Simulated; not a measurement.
Start of a relaxation of rock salt PbSe, (001) cell, strained to PbSe +3.0% (held in plane at the lattice of PbSe strained by +3 %):

```
CELL_PARAMETERS angstrom
      4.52926     0.00000     0.00000
      0.00000     4.52926     0.00000
      0.00000     0.00000     6.08407
ATOMIC_POSITIONS crystal
  Pb 0.00000 0.00000 0.00000
  Se 0.50000 0.50000 0.00000
  Pb 0.50000 0.50000 0.50000
  Se 0.00000 0.00000 0.50000
```

Method: PBE (plane waves to 420 eV, PAW). Spin–orbit coupling is left out. Its k-point mesh 7×7×5, Fermi–Dirac width 0.01 eV.

Held fixed: cell quantities a, b, angles; free forces relaxed under 0.01 eV/Å.

### Question
What does it relax into, and how much energy is released?

### Answer
The energy falls by 0.010 eV, and the end has space group I4/mmm, which the start had and the run cannot lower.

```
CELL_PARAMETERS angstrom
      4.52926     0.00000     0.00000
      0.00000     4.52926     0.00000
      0.00000     0.00000     6.17183
ATOMIC_POSITIONS crystal
  Pb 0.00000 0.00000 0.00000
  Se 0.50000 0.50000 0.00000
  Pb 0.50000 0.50000 0.50000
  Se 0.00000 0.00000 0.50000
```
